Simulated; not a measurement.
Band offsets of ZnO less AlN at a (11-20) junction, both in the wurtzite type on the lattice of ZnO, plain interfaces, from a 7/7 superlattice relaxed at PBE. Every level ran on that geometry; hybrids on coarser meshes.

Values marked by level come from PBE (plane waves to 420 eV, PAW); r2SCAN (plane waves to 500 eV, PAW); HSE06 (plane waves to 420 eV, PAW); HSE06 with spin-orbit coupling (plane waves to 420 eV, PAW). Geometries and values that name no level are of the first. Values not marked SOC have no spin–orbit coupling; PBE gaps are too small against experiment. Its k-point mesh 4×5×1, Fermi–Dirac width 0.01 eV. HSE06 ran on meshes of its own (4×4×7, 4×4×6, 3×3×1, 3×3×6 and others); its edges and gaps are taken over the mesh and over extra points off it, mostly where PBE has its edges.

| level | valence offset (eV) | conduction offset (eV) | alignment |
|---|---|---|---|
| PBE | -0.35 | -2.72 | type II |
| r2SCAN | -0.41 | -2.95 | type II |
| HSE06 edges, PBE line-up | ___ | ___ | ___ |
| HSE06 | ___ | ___ | – |
| HSE06+SOC | ___ | ___ | ___ |

### Question
Fill in the missing entries.

### Answer

- HSE06 edges, PBE line-up, valence offset (eV): -0.70
- HSE06 edges, PBE line-up, conduction offset (eV): -2.68
- HSE06 edges, PBE line-up, alignment: type II
- HSE06, valence offset (eV): -0.80
- HSE06, conduction offset (eV): -2.78
- HSE06+SOC, valence offset (eV): -0.80
- HSE06+SOC, conduction offset (eV): -2.78
- HSE06+SOC, alignment: type II

Against the last row, PBE's valence offset differs by +0.45 eV and its conduction offset by +0.06 eV (PBE less that row).
